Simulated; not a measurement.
Abridged output:

```
Relaxation: its limit of steps is 50 (relax.max_steps)
Pseudopotential: Al, paw, valence charge 3
Pseudopotential: Ni, paw, valence charge 18
Crystal: 2 atoms, lattice volume = 23.443 Å³
Basis set: ecut = 420 eV, 461 PW (Γ), exchange–correlation on 40×40×40 points (8 copies of the dense FFT grid, shifted against one another)
Bands: 15, of which v1, the nominal top of the filled ones, is band 11 counted from 1 (10 counted from 0)
Symmetry: 2 space group operations
k-points: 2052 of 4096
Functional: x = pbe(κ = 0.804, μ = 0.2195149727645171), c = pbe(β = 0.06672455060314922)
SCF iter   1: F=—  HF=-6378.507458 eV  |F-HF|=—  |Δ(HF+E_count)|=         —  Δρ=2.68e-3  dr2=8.79e-4  ethr=1.77e-3  ⟨swp⟩=4.9  Hψ=141409  notcnv=0
SCF iter   2: F=—  HF=-6378.507456 eV  |F-HF|=—  |Δ(HF+E_count)|=   2.14e-6  Δρ=1.44e-3  dr2=3.04e-4  ethr=4.19e-6  ⟨swp⟩=2.5  Hψ=63950  notcnv=0
SCF 1 converged in 7 iterations: F = -6378.507534 eV  dr2 = 4.89e-12
relax step   1: F+E_penalty+E_count = -6378.50753446 eV  Δ(F+E_penalty+E_count) = +0.000e0 eV  max|allowed force component| = 0.000e0 eV/Å  Δτ_max = 0.0000 Å  (7 SCF iters, accepted)
SCF converged after 7 iterations
Free energy (F): -6378.507534 eV
Internal energy: -6378.501352 eV  (E = F + TS)
E sigma→0 (E₀):  -6378.504443 eV
Entropy (-TS):   -0.006183 eV (-3.091 meV/atom)
Fermi energy:    14.328546 eV
--- Forces (eV/Å), atoms counted from 1 ---
  atom   1  Al     0.00000000     0.00000000     0.00000000
  atom   2  Ni     0.00000000     0.00000000     0.00000000
--- Stress (GPa, compression-positive) ---
        5.879451      -4.629762      -1.735069
       -4.629762       5.507842       0.598010
       -1.735069       0.598010       5.822113
  P = ⅓ Tr σ = 5.7365 GPa (57.365 kbar)
--- Relaxed structure (1 steps of the walk, 1 accepted, 0 SCFs on fresh bases) ---
  atoms:
    - { symbol: Al, position: [0.0, 0.0, 0.0] }
    - { symbol: Ni, position: [0.5, 0.4999999999999999, 0.5] }
```

Question: What was computed, and what are the main results?

Answer: AlNi, 2 atoms in the cell, with DFT with PBE, PAW potentials and a 420 eV plane-wave cutoff, no spin-orbit coupling. The last SCF converged to F = -6378.507534 eV, or -3189.2538 eV per atom, at a pressure of 5.74 GPa. The total energy compares only with runs of the same code, potentials and settings.

Without a gap, meshes like the base's 16×16×16 leave anisotropic stresses uncertain by several tenths of a GPa, and small strain energies with them. The cells carry an imposed strain or load. Stability against distortions was not tested. The final runs are not spin-polarised. The cell was made from AlNi in the CsCl type structure (space group Pm-3m, No. 221; non-magnetic) by this change: strain tensor (xx, yy, zz, yz, xz, xy) = (−1.24, −0.83, −1.11, −0.16, +0.65, +1.77) %.

Keys are those of the program.
